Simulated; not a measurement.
**Sn, response to strain**

Base system: Sn in the diamond structure (space group Fd-3m, No. 227).

```yaml
crystal:
  lattice:
    - [0.00000, 3.28324, 3.28324]
    - [3.28324, 0.00000, 3.28324]
    - [3.28324, 3.28324, 0.00000]
  atoms:
    - { symbol: Sn, position: [0.00000, 0.00000, 0.00000] }
    - { symbol: Sn, position: [0.25000, 0.25000, 0.25000] }
```

Strains are applied to the cell and any free atomic positions relax.

All numbers come from r2SCAN (plane waves to 500 eV, PAW, no spin-orbit coupling).

Notes on the quantities. energy relative to the base: free energy F.

```
variant                   energy relative to the base  pressure  shortest interatomic distance
------------------------  ---------------------------  --------  -----------------------------
base                                       0 meV/atom   0.0 GPa                        2.843 Å
isotropic strain +0.50 %                +1.0 meV/atom  -0.6 GPa                        2.858 Å
isotropic strain +1.00 %                +4.1 meV/atom  -1.2 GPa                        2.872 Å
isotropic strain +1.50 %                +9.0 meV/atom  -1.7 GPa                        2.886 Å
isotropic strain +2.00 %                 +16 meV/atom  -2.2 GPa                        2.900 Å
isotropic strain +2.50 %                          ___       ___                        2.914 Å
isotropic strain +3.00 %                 +34 meV/atom  -3.0 GPa                        2.929 Å
```

Complete the table.


- isotropic strain +2.50 %, energy relative to the base: +24 meV/atom
- isotropic strain +2.50 %, pressure: -2.6 GPa

No phonon test of stability was made.

The program is a code for electronic structure.
